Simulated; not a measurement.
Input and output of a self-consistent single point for ScCuO2 (P6_3/mmc, 8 atoms in the cell) (unnamed code).

Level of theory: LDA (PW92), PAW files made with PBE (plane waves; the unnamed code).

The change in words: lattice scaled by 0.98. Reference geometry:
```yaml
crystal:
  lattice:
    - [3.22138, 0.00000, 0.00000]
    - [-1.61069, 2.78980, 0.00000]
    - [0.00000, 0.00000, 11.38010]
  atoms:
    - { symbol: Sc, position: [0.00000, 0.00000, 0.00000] }
    - { symbol: Sc, position: [0.00000, 0.00000, 0.50000] }
    - { symbol: Cu, position: [0.66667, 0.33333, 0.75000] }
    - { symbol: Cu, position: [0.33333, 0.66667, 0.25000] }
    - { symbol: O, position: [0.33333, 0.66667, 0.41034] }
    - { symbol: O, position: [0.66667, 0.33333, 0.58966] }
    - { symbol: O, position: [0.66667, 0.33333, 0.91034] }
    - { symbol: O, position: [0.33333, 0.66667, 0.08966] }
```

Reference input (self-consistent single point, DFT, LDA (PW92), plane waves, PAW files made with PBE): basis.ecutwfc = 420 eV; kpoints.mp_grid.grid = 11 11 3; hamiltonian.xc = lda; hamiltonian.pseudopotentials = {kind: paw} (the program's default PAW files); scf.occupations.method = fermi_dirac; scf.occupations.width = 0.05 eV. This run's input differs from it in these lines:

Unnamed-code input:
```diff
@@ -2,14 +2,14 @@
   lattice:
-    - [3.22138000, 0.00000000, 0.00000000]
-    - [-1.61069000, 2.78979700, 0.00000000]
-    - [0.00000000, 0.00000000, 11.38010000]
+    - [3.15695200, 0.00000000, 0.00000000]
+    - [-1.57847600, 2.73400100, 0.00000000]
+    - [0.00000000, 0.00000000, 11.15249800]
   atoms:
     - { symbol: Sc, position_ang: [0.00000000, 0.00000000, 0.00000000] }
-    - { symbol: Sc, position_ang: [0.00000000, 0.00000000, 5.69005000] }
-    - { symbol: Cu, position_ang: [1.61069161, 0.92993140, 8.53507500] }
-    - { symbol: Cu, position_ang: [-0.00000161, 1.85986560, 2.84502500] }
-    - { symbol: O, position_ang: [-0.00000161, 1.85986560, 4.66971023] }
-    - { symbol: O, position_ang: [1.61069161, 0.92993140, 6.71038977] }
-    - { symbol: O, position_ang: [1.61069161, 0.92993140, 10.35976023] }
-    - { symbol: O, position_ang: [-0.00000161, 1.85986560, 1.02033977] }
+    - { symbol: Sc, position_ang: [0.00000000, 0.00000000, 5.57624900] }
+    - { symbol: Cu, position_ang: [1.57847758, 0.91133276, 8.36437350] }
+    - { symbol: Cu, position_ang: [-0.00000158, 1.82266824, 2.78812450] }
+    - { symbol: O, position_ang: [-0.00000158, 1.82266824, 4.57631603] }
+    - { symbol: O, position_ang: [1.57847758, 0.91133276, 6.57618197] }
+    - { symbol: O, position_ang: [1.57847758, 0.91133276, 10.15256503] }
+    - { symbol: O, position_ang: [-0.00000158, 1.82266824, 0.99993297] }
 basis:
```

Output (repeated stretches shortened):

```
SCF iter   1: F=—  HF=-19520.085088 eV  |F-HF|=—  |Δ(HF+E_count)|=         —  Δρ=5.35e-2  dr2=1.94e0  ethr=3.10e-3  ⟨swp⟩=5.2  Hψ=4870  notcnv=0
all-band conjugate gradients solve this SCF's bands
preconditioner: auto → Resta (q_TF=auto, 2.667 Å⁻¹)
SCF iter   2: F=—  HF=-19519.995213 eV  |F-HF|=—  |Δ(HF+E_count)|=   8.99e-2  Δρ=2.92e-2  dr2=6.27e-1  ethr=2.31e-3  ⟨swp⟩=2.0  Hψ=2140  notcnv=0  defer=36
   [... lines left out ...]
SCF iter   6: F=—  HF=-19519.995493 eV  |F-HF|=—  |Δ(HF+E_count)|=   2.45e-4  Δρ=4.87e-4  dr2=2.21e-4  ethr=2.05e-6  ⟨swp⟩=2.3  Hψ=2316  notcnv=0  defer=33
SCF iter   7: F=—  HF=-19519.995500 eV  |F-HF|=—  |Δ(HF+E_count)|=   7.64e-6  Δρ=1.20e-4  dr2=1.82e-5  ethr=2.64e-7  ⟨swp⟩=2.0  Hψ=2887  notcnv=0  defer=33
SCF iter   8: F=—  HF=-19519.995492 eV  |F-HF|=—  |Δ(HF+E_count)|=   8.14e-6  Δρ=3.78e-5  dr2=1.70e-6  ethr=2.16e-8  ⟨swp⟩=2.0  Hψ=2535  notcnv=0  defer=33
SCF iter   9: F=-19519.995492 eV  HF=-19519.995492 eV  |F-HF|=5.39e-9  |Δ(HF+E_count)|=   5.63e-7  Δρ=8.02e-6  dr2=7.31e-8  ethr=1.19e-10  ⟨swp⟩=8.9  Hψ=6958  notcnv=0
SCF 1 converged in 9 iterations: F = -19519.995492 eV  dr2 = 7.31e-8
Free energy (F): -19519.995492 eV
Internal energy: -19519.995492 eV  (E = F + TS)
E sigma→0 (E₀):  -19519.995492 eV
Fermi energy:    10.883898 eV
--- Forces (eV/Å), atoms counted from 1 ---
  atom   1  Sc     0.00000000     0.00000000    -0.00000000
  atom   2  Sc    -0.00000000     0.00000000    -0.00000000
  atom   3  Cu     0.00000000     0.00000000     0.00000000
  atom   4  Cu     0.00000000    -0.00000000    -0.00000000
  atom   5  O     -0.00000000    -0.00000000    -0.13403252
  atom   6  O     -0.00000000     0.00000000     0.13403252
  atom   7  O     -0.00000000     0.00000000    -0.13403252
  atom   8  O     -0.00000000    -0.00000000     0.13403252
--- Stress (GPa, compression-positive) ---
        1.480432       0.000000      -0.000000
        0.000000       1.480432      -0.000000
       -0.000000      -0.000000       0.790319
  P = ⅓ Tr σ = 1.2504 GPa (12.504 kbar)
  The stress holds the Pulay correction. Without it, at fixed plane waves, as pw.x and ABINIT print it: P = 0.8114 GPa
```

The run converged in 9 iterations. Against the reference run the free energy goes down by 17.3 meV/atom, the pressure goes from -8.13 to 1.25 GPa, the largest force goes from 0.078 to 0.134 eV/Å and the gap on the mesh goes from 2.372 to 2.388 eV.

The starting cell comes from a database of computed structures (which also holds hypothetical and non-ambient phases and stackings), without a prior relaxation at this level. For this run, on top of that: lattice scaled by 0.98. The unnamed code's pressure includes its estimate of the finite-basis (Pulay) stress.
